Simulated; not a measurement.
System: Ca₂ZnN₂ (I4/mmm, No. 139). Method: PBE0 (plane waves, PAW).

Numerical settings: plane-wave cutoff 500 eV, 8×8×8 k mesh, gaussian smearing 0.02 eV, scalar-relativistic PAW data made under PBE.

Cell (relaxed with r²SCAN):

```cif
data_Ca2N2Zn
_chemical_formula_sum 'Zn1 Ca2 N2'
_space_group_name_H-M_alt 'P 1'
_space_group_IT_number 1
_cell_length_a 6.74313
_cell_length_b 6.74313
_cell_length_c 6.74313
_cell_angle_alpha 149.289
_cell_angle_beta 149.289
_cell_angle_gamma 43.987
loop_
_space_group_symop_operation_xyz
  'x, y, z'
loop_
_atom_site_label
_atom_site_type_symbol
_atom_site_fract_x
_atom_site_fract_y
_atom_site_fract_z
_atom_site_occupancy
Zn1 Zn 0.00000 0.00000 0.00000 1
Ca1 Ca 0.33690 0.33690 0.00000 1
Ca2 Ca 0.66310 0.66310 0.00000 1
N1 N 0.14554 0.14554 0.00000 1
N2 N 0.85446 0.85446 0.00000 1
```

Problem. Estimate the band gap that the calculation returns.

Solution. 
- band gap: 2.35 eV (on the SCF k mesh)

Measured, for comparison: band gap 1.6 eV (temperature not stated, no zero-point or thermal correction; as tabulated in Kumar and Gautam (2023), arXiv:2209.12458). Computed (rounded) less measured: band gap +0.75 eV.

Note: cell and atoms aren't relaxed at this level (largest force component 0.14 eV/Å, pressure 0.6 GPa).

The computed numbers hold no vibrational or temperature effects.
